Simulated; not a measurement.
A periodic model of amorphous Si28O64 on wurtzite GaN (0001): Atoms 1 to 96 are the crystal's; the lateral cell is the crystal's, and c was relaxed.

```xyz
188
Lattice="9.6554 0.0000 0.0000 0.0000 11.1491 0.0000 0.0000 0.0000 23.7269" Properties=species:S:1:pos:R:3 pbc="T T T"
Ga     9.5426     1.7097     0.8831
Ga     1.7410     4.0769     1.1106
Ga     9.2999     7.7276     1.0415
Ga     1.6122    10.2538     0.8502
Ga     3.1903     1.8113    23.5254
Ga     4.5141     4.7562     0.9357
Ga     3.4931     7.6777     0.8755
Ga     4.8121    10.1939     0.8666
Ga     6.4039     1.4890     1.1493
Ga     8.3788     4.8855     1.0145
Ga     6.5300     7.5083     0.7858
Ga     8.0810    10.4074    23.4556
Ga     1.6213     0.9297     3.5696
Ga     9.6391     3.6357     3.5930
Ga     1.6074     6.4710     3.4827
Ga     0.0493     9.3414     3.5354
Ga     4.7410     0.9188     3.5631
Ga     3.2447     3.6299     3.5939
Ga     4.8491     6.5051     3.4918
Ga     3.2197     9.3143     3.4885
Ga     8.0602     0.9179     3.6257
Ga     6.4287     3.7037     3.5686
Ga     8.0190     6.5055     3.5450
Ga     6.4493     9.2981     3.5165
Ga     9.6365     1.8383     6.2849
Ga     1.6007     4.6234     6.1646
Ga     9.6524     7.4512     6.0943
Ga     1.6241    10.2012     6.2106
Ga     3.1993     1.8226     6.1249
Ga     4.8144     4.6704     6.1796
Ga     3.1744     7.3908     6.0878
Ga     4.8263    10.1973     6.1223
Ga     6.4148     1.8803     6.2791
Ga     8.0477     4.6390     6.2083
Ga     6.3945     7.4498     6.0926
Ga     8.0754    10.2298     6.2348
Ga     1.5999     0.8895     8.8122
Ga     0.0139     3.6804     8.9040
Ga     1.4984     6.4307     8.7291
Ga     0.0386     9.2280     8.8755
Ga     4.7819     0.8652     8.7191
Ga     3.2251     3.6408     8.7095
Ga     4.8018     6.5365     8.8068
Ga     3.2779     9.1196     8.6619
Ga     7.9937     0.9425     9.0364
Ga     6.3958     3.9016     8.9154
Ga     8.0136     6.5860     8.6295
Ga     6.4596     9.2546     8.7735
N      1.3931     0.8952    23.5569
N      1.0965     7.0625    22.5033
N      0.7851     7.3611    21.4884
N      9.5238     9.4899     0.6374
N      7.5875     3.7582    22.5023
N      3.2232     3.7236     0.1003
N      4.8921     6.4722     0.0510
N      3.2102     9.3620     0.2412
N      7.8982     1.0997     0.2464
N      8.0103     3.5909    21.4991
N      8.0968     6.5293     0.2298
N      6.4675     9.3831     0.2395
N      9.6491     1.8242     2.8610
N      1.6046     4.5972     2.9091
N      0.0094     7.4178     2.9049
N      1.6427    10.2517     2.8538
N      3.1774     1.8513     2.9898
N      4.8408     4.6427     2.8094
N      3.2200     7.3745     2.7587
N      4.8512    10.2050     2.8757
N      6.4087     1.8582     2.9935
N      8.0461     4.6101     2.8779
N      6.4304     7.4360     2.7989
N      8.0694    10.2211     3.0968
N      1.5579     0.9033     5.5538
N      9.6394     3.6841     5.5308
N      1.5813     6.4638     5.4208
N      0.0231     9.3100     5.5113
N      4.8450     0.9183     5.5411
N      3.2272     3.7237     5.5267
N      4.8020     6.4951     5.4197
N      3.2096     9.2587     5.4554
N      8.0224     0.9546     5.6012
N      6.4259     3.7298     5.5279
N      8.0220     6.4896     5.4810
N      6.4613     9.3042     5.4952
N      9.6198     1.8287     8.2454
N      1.6053     4.5714     8.1103
N      9.6392     7.4531     8.0156
N      1.6666    10.1573     8.2087
N      3.1972     1.7857     8.0497
N      4.7749     4.6854     8.1191
N      3.1140     7.3122     8.0218
N      4.8056    10.1620     8.0732
N      6.3841     1.9320     8.3114
N      8.0748     4.6601     8.1749
N      6.3476     7.4479     8.0042
N      8.1053    10.2312     8.2280
Si     3.1413     1.7947    11.1578
Si     3.7866     2.0888    16.2897
Si     7.0205     3.0232    14.3893
Si     4.5852     7.8590    11.8734
Si     0.3032     5.2992    11.5073
Si     6.0040     1.4029    16.6292
Si     1.4448     6.3119    15.9968
Si     1.5186     0.3444    16.9428
Si     7.0907     6.2701    11.2823
Si     5.4101    10.7051    11.5388
Si     4.1242     1.7795    20.3531
Si     5.0382     6.8952    17.9701
Si     0.8283     0.3735    21.8601
Si     2.5409     8.6946    17.5779
Si     2.7235     5.8583    13.3691
Si     9.6049     4.6499    17.9525
Si     0.0004     1.6244    19.2637
Si     0.0019    10.6455    14.5211
Si     4.2617     4.9450    20.2371
Si     7.8036     0.9950    12.3648
Si     7.2368     5.7534    16.0311
Si     6.7638     0.4433    19.3824
Si     3.9479     3.1708    13.6538
Si     2.9300    10.2519    20.1141
Si     5.7395     8.8080    20.2542
Si     9.5899     9.4277    12.1192
Si     5.0002     6.4483    21.9734
Si     8.8211     7.8762    14.5930
O      1.5437     7.5100    17.1108
O      0.9361    10.1018    13.2696
O      0.5581     0.4480    18.2623
O      0.2874     3.8683    10.7170
O      5.5185     2.9250    13.8139
O      8.4045     0.3192    13.8689
O      3.8277     1.4968    21.8847
O      5.0342     2.6417    17.2517
O      0.1745     5.3702    19.4106
O      6.3422    10.1562    10.3615
O      3.3089     7.2082    12.6562
O      1.9587    10.4317    21.3982
O      4.0262     8.0386    17.3861
O      3.6000     3.1856    10.4588
O      3.5185     6.0844    21.2839
O      4.2824     5.6832    18.7919
O      3.2533     1.9851    12.7648
O      8.3913     5.5785    12.0110
O      8.4610    10.5976    11.8465
O      7.7226     7.3967    10.2773
O      2.4881     1.6282    17.1101
O      9.0654    10.7623    21.9153
O      6.7591    10.0765    20.0550
O      2.7193     6.0981    15.0062
O      1.2582     5.3612    12.8457
O      3.8068     3.3952    20.0516
O      3.2608     3.0893    15.1354
O      7.4928     7.1641    15.2170
O      9.6522     3.0723    18.4681
O      7.1943     2.0321    15.7204
O      0.2807     6.7718    14.9796
O      6.5329     0.3531    17.7579
O      0.0561     3.6775     0.4612
O      4.2981     9.4841    20.5219
O      2.2192     9.1838    19.1039
O      0.9859     6.3782    10.4888
O      8.1527     1.2005    19.6450
O      5.6684     5.1349    21.1789
O      6.2066     0.5185    12.5501
O      5.8356     7.8190    21.6104
O      9.0818     9.3268    15.3276
O      5.6917     1.4666    20.0500
O      7.2221     4.5581    14.9247
O      4.3398     0.6107    10.6900
O      3.7626     4.6553    13.0480
O      3.2993     0.5983    19.5093
O      5.8411     6.1229    16.8034
O      5.9638     7.7654    19.0197
O      0.6936     0.5229    15.5553
O      8.2440     5.2322    17.2372
O      8.8594     8.1895    12.9702
O      4.7314     0.9262     0.6005
O      4.6343     9.4616    12.2759
O      7.9454     2.5292    13.1424
O      4.7233     0.8051    15.7488
O      0.7914     1.6065    20.7296
O      7.9787     1.5672    10.7903
O      6.2306     5.1846    10.3556
O      4.3411     7.8330    10.2269
O      0.5600     9.1252    10.6737
O      5.9625     7.0255    12.2333
O      2.3305    10.0828    16.7451
O      1.1270     4.9397    16.8408
O      1.7760     1.1165    10.6397
```

Method: PBE, scalar-relativistic without spin-orbit coupling (plane waves to 420 eV, PAW).

The film was packed at random, melted and quenched on the CHGNet potential while the crystal's atoms were held, annealed with the faces free, and all was then relaxed with DFT. O and N atoms were pushed apart under 1.9 Å during the dynamics, to hinder bonds among them. The hot cell started wider than the set density and was brought back towards it in steps. It is the lowest in DFT energy of 8 quenches. It is a model cell: composition and starting density were chosen by hand. No dispersion term was used.

Bonds are counted up to Ga-Ga 2.68 Å, Ga-N 2.26 Å, Ga-Si 2.56 Å, Ga-O 2.14 Å, N-N 1.70 Å, N-Si 2.18 Å, N-O 1.64 Å, Si-Si 2.60 Å, Si-O 1.94 Å, O-O 1.58 Å. Two cations that share two anions don't count as bonded, nor two that share one unless they lie closer than Ga-Ga 2.61 Å, Ga-Si 2.49 Å, Si-Si 2.38 Å.

Q: Which bonds join crystal and film, and how many per nm² of interface (two interfaces a cell)?

A: Ga-O: 19 (8.8 per nm²), N-Si: 2 (0.9 per nm²).

Q: Give the coordination and bond lengths of the film's atoms.

A: 
| Quantity | Result |
|---|---|
| Mean coordination of Si by anions | 4.04 (27 with 4, 1 with 5) |
| Mean coordination of O | 2.03 (1 with 1, 60 with 2, 3 with 3) |
| Mean Si-O bond | 1.645 Å (spread 0.032 Å, 111 counted) |
| Bond angle at Si | mean 109.3°, spread 8.5° |
| Bond angle at O | mean 131.5°, spread 17.0° |

Q: How many Si atoms have 0, 1, 2, 3 and 4 or more oxygen neighbours?

A: 3: 2, 4: 25, 5: 1.
